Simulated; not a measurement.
A structure of (Si,Ge) alloy cell GeSi (diamond start) off equilibrium:

```yaml
crystal:
  lattice:
    - [11.22968, -0.00040, -0.00036]
    - [-0.00040, 11.22967, 0.00013]
    - [-0.00036, 0.00013, 11.23000]
  atoms:
    - { symbol: Si, position: [0.50519, 0.99907, 0.00324] }
    - { symbol: Si, position: [0.74909, 0.24673, 0.00187] }
    - { symbol: Si, position: [0.74717, 0.00187, 0.24678] }
    - { symbol: Si, position: [0.99732, 0.00041, 0.00120] }
    - { symbol: Ge, position: [0.25050, 0.25216, 0.00183] }
    - { symbol: Si, position: [0.49980, 0.50126, 0.00055] }
    - { symbol: Si, position: [0.74894, 0.75041, 0.00019] }
    - { symbol: Si, position: [0.24671, 0.99333, 0.25301] }
    - { symbol: Ge, position: [0.50137, 0.24844, 0.24701] }
    - { symbol: Si, position: [0.75138, 0.50169, 0.25085] }
    - { symbol: Si, position: [0.50140, 0.99664, 0.50373] }
    - { symbol: Si, position: [0.74778, 0.24736, 0.50294] }
    - { symbol: Si, position: [0.75005, 0.99933, 0.74597] }
    - { symbol: Si, position: [0.99830, 0.50000, 0.99969] }
    - { symbol: Si, position: [0.25182, 0.74969, 0.00048] }
    - { symbol: Si, position: [0.99652, 0.24942, 0.24925] }
    - { symbol: Ge, position: [0.25196, 0.49894, 0.24858] }
    - { symbol: Si, position: [0.50122, 0.75109, 0.25085] }
    - { symbol: Ge, position: [0.00035, 0.99719, 0.50100] }
    - { symbol: Ge, position: [0.24760, 0.24729, 0.50209] }
    - { symbol: Si, position: [0.50232, 0.50320, 0.50015] }
    - { symbol: Si, position: [0.75155, 0.75208, 0.50127] }
    - { symbol: Ge, position: [0.25091, 0.99885, 0.74596] }
    - { symbol: Ge, position: [0.50391, 0.24816, 0.74746] }
    - { symbol: Si, position: [0.74989, 0.49969, 0.74952] }
    - { symbol: Si, position: [0.00227, 0.75334, 0.25366] }
    - { symbol: Si, position: [0.00063, 0.50409, 0.50320] }
    - { symbol: Si, position: [0.24941, 0.75226, 0.50140] }
    - { symbol: Si, position: [0.99943, 0.24889, 0.74889] }
    - { symbol: Si, position: [0.24662, 0.50586, 0.74726] }
    - { symbol: Si, position: [0.49693, 0.75279, 0.74733] }
    - { symbol: Ge, position: [0.99919, 0.75019, 0.74536] }
    - { symbol: Si, position: [0.62753, 0.12307, 0.12225] }
    - { symbol: Ge, position: [0.87306, 0.37489, 0.12442] }
    - { symbol: Ge, position: [0.87214, 0.12530, 0.37449] }
    - { symbol: Ge, position: [0.12407, 0.12228, 0.12844] }
    - { symbol: Si, position: [0.37979, 0.37704, 0.12236] }
    - { symbol: Ge, position: [0.62462, 0.62521, 0.12562] }
    - { symbol: Ge, position: [0.87443, 0.87448, 0.12684] }
    - { symbol: Ge, position: [0.37597, 0.11888, 0.37500] }
    - { symbol: Ge, position: [0.62742, 0.37595, 0.37658] }
    - { symbol: Ge, position: [0.87569, 0.62663, 0.37600] }
    - { symbol: Si, position: [0.62768, 0.11936, 0.62205] }
    - { symbol: Ge, position: [0.87514, 0.37459, 0.62417] }
    - { symbol: Ge, position: [0.87364, 0.12473, 0.87370] }
    - { symbol: Ge, position: [0.12245, 0.62777, 0.12374] }
    - { symbol: Ge, position: [0.37608, 0.87557, 0.12558] }
    - { symbol: Ge, position: [0.11985, 0.37556, 0.37545] }
    - { symbol: Ge, position: [0.37651, 0.62845, 0.37708] }
    - { symbol: Ge, position: [0.62593, 0.87607, 0.37576] }
    - { symbol: Si, position: [0.12034, 0.12463, 0.62731] }
    - { symbol: Ge, position: [0.37505, 0.37916, 0.62567] }
    - { symbol: Ge, position: [0.62584, 0.62760, 0.62602] }
    - { symbol: Si, position: [0.87067, 0.87589, 0.62435] }
    - { symbol: Ge, position: [0.37833, 0.12166, 0.87691] }
    - { symbol: Ge, position: [0.62742, 0.37592, 0.87762] }
    - { symbol: Ge, position: [0.87282, 0.62443, 0.87562] }
    - { symbol: Si, position: [0.12722, 0.87138, 0.37627] }
    - { symbol: Si, position: [0.12803, 0.62595, 0.62079] }
    - { symbol: Si, position: [0.37684, 0.87256, 0.62162] }
    - { symbol: Ge, position: [0.12304, 0.37755, 0.87169] }
    - { symbol: Ge, position: [0.37557, 0.62548, 0.87377] }
    - { symbol: Ge, position: [0.62516, 0.87533, 0.87325] }
    - { symbol: Ge, position: [0.12414, 0.87492, 0.87695] }
```

Level of theory: PBE (plane waves to 420 eV, PAW). Spin–orbit coupling is left out. Its k-point mesh 2×2×2 shifted by 0.5, 0.5, 0.5, Fermi–Dirac width 0.01 eV.

Task: What forces act on the atoms (eV/Å, in the order given), and what is the pressure?

Result: 
| atom | Fx | Fy | Fz |
|---|---|---|---|
| Si1 | -0.201 | 0.155 | -0.146 |
| Si2 | -0.042 | 0.138 | -0.099 |
| Si3 | 0.075 | -0.007 | 0.191 |
| Si4 | 0.168 | -0.069 | -0.099 |
| Ge5 | 0.217 | -0.011 | -0.048 |
| Si6 | 0.016 | -0.201 | -0.062 |
| Si7 | 0.080 | -0.068 | -0.045 |
| Si8 | 0.198 | 0.217 | -0.030 |
| Ge9 | 0.052 | 0.021 | -0.139 |
| Si10 | -0.048 | -0.110 | -0.021 |
| Si11 | -0.021 | 0.094 | -0.140 |
| Si12 | 0.066 | -0.017 | -0.159 |
| Si13 | 0.001 | 0.013 | 0.068 |
| Si14 | -0.030 | 0.060 | -0.045 |
| Si15 | -0.142 | 0.107 | -0.096 |
| Si16 | 0.105 | 0.063 | 0.143 |
| Ge17 | 0.029 | -0.019 | -0.043 |
| Si18 | -0.055 | 0.019 | 0.046 |
| Ge19 | -0.022 | -0.017 | -0.026 |
| Ge20 | -0.090 | 0.032 | -0.006 |
| Si21 | -0.136 | -0.120 | 0.015 |
| Si22 | -0.016 | 0.068 | -0.015 |
| Ge23 | -0.048 | -0.001 | 0.033 |
| Ge24 | 0.041 | -0.101 | 0.045 |
| Si25 | 0.017 | 0.023 | 0.143 |
| Si26 | -0.060 | -0.159 | -0.091 |
| Si27 | 0.084 | -0.159 | -0.202 |
| Si28 | 0.128 | -0.102 | -0.084 |
| Si29 | 0.061 | -0.017 | -0.005 |
| Si30 | 0.175 | -0.231 | 0.032 |
| Si31 | 0.135 | -0.088 | 0.097 |
| Ge32 | -0.013 | -0.048 | -0.011 |
| Si33 | -0.042 | 0.011 | 0.079 |
| Ge34 | 0.102 | -0.048 | 0.031 |
| Ge35 | -0.079 | 0.061 | -0.157 |
| Ge36 | -0.187 | 0.023 | 0.068 |
| Si37 | -0.201 | 0.017 | 0.061 |
| Ge38 | 0.016 | 0.086 | 0.060 |
| Ge39 | -0.038 | 0.081 | -0.041 |
| Ge40 | -0.172 | -0.078 | 0.102 |
| Ge41 | -0.026 | 0.066 | 0.106 |
| Ge42 | 0.084 | 0.096 | 0.065 |
| Si43 | -0.127 | 0.236 | 0.114 |
| Ge44 | -0.059 | 0.030 | 0.113 |
| Ge45 | 0.035 | -0.035 | 0.023 |
| Ge46 | 0.084 | -0.042 | -0.015 |
| Ge47 | 0.003 | -0.137 | 0.042 |
| Ge48 | -0.019 | -0.094 | -0.040 |
| Ge49 | 0.056 | -0.039 | -0.017 |
| Ge50 | 0.031 | -0.056 | -0.117 |
| Si51 | 0.217 | 0.070 | 0.009 |
| Ge52 | -0.011 | 0.105 | -0.106 |
| Ge53 | -0.010 | -0.060 | -0.010 |
| Si54 | 0.121 | -0.134 | -0.041 |
| Ge55 | 0.068 | 0.049 | 0.048 |
| Ge56 | 0.017 | 0.002 | -0.013 |
| Ge57 | -0.014 | -0.100 | -0.011 |
| Si58 | -0.095 | 0.084 | 0.072 |
| Si59 | -0.195 | 0.110 | 0.132 |
| Si60 | -0.168 | 0.109 | 0.092 |
| Ge61 | -0.050 | 0.068 | 0.003 |
| Ge62 | -0.139 | 0.088 | 0.013 |
| Ge63 | -0.017 | -0.031 | 0.001 |
| Ge64 | 0.086 | -0.002 | 0.137 |

Pressure: -0.55 GPa.
